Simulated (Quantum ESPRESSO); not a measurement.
Quantum ESPRESSO is run on a sheet of HfS₂ (3 atoms in the cell), and the run fails. The aim is a self-consistent single point with DFT, PBE, plane waves, PseudoDojo standard norm-conserving (PBE) pseudopotentials.

Cell that was meant: a = 3.6134 Å, b = 3.6134 Å, c = 16.9379 Å, α = 90.00°, β = 90.00°, γ = 120.00°.

Part of the input:

```fortran
    degauss = 0.0099958,
/
&electrons
    conv_th = 1.0d-10,
    mixing_beta = 0.3,
/
ATOMIC_SPECIES
```

The program printed (abridged):

```
     This program is part of the open-source Quantum ESPRESSO suite
     for quantum simulation of materials; please cite

 %%%%%%%%%%%%%%%%%%%%%%%%%%%%%%%%%%%%%%%%%%%%%%%%%%%%%%%%%%%%%%%%%%%%%%%%%%%%%%
     Error in routine  read_namelists (1):
      bad line in namelist &electrons: "    conv_th = 1.0d-10," (error could be in the previous line)
 %%%%%%%%%%%%%%%%%%%%%%%%%%%%%%%%%%%%%%%%%%%%%%%%%%%%%%%%%%%%%%%%%%%%%%%%%%%%%%

     stopping ...
```

### Question
From the messages shown, name the fault and mend the input.

### Answer
The fault is a keyword that the program does not know. The program does not know a key of this name. To fix it, use the program's own name for the key. The program stopped before any SCF iteration.

The sound input it was made from differs as follows (other fixes are possible):
```diff
-    conv_th = 1.0d-10,
+    conv_thr = 1.0d-10,
```

With that input, the run converged in 14 iterations: free energy E − TS -2138.6607 eV; top of the valence band (on the code's own zero) -1.60 eV; gap on the k-point mesh 1.20 eV; pressure averaged over the cell with its vacuum 0.25 GPa; largest force (vector length) 0.084 eV/Å (DFT, PBE, plane waves, PseudoDojo standard norm-conserving (PBE) pseudopotentials).

On the sound input: the starting cell was generated: these elements placed on a structure prototype, without a prior relaxation; it need not be a known phase or ordering of this composition. Spin-orbit coupling is off.
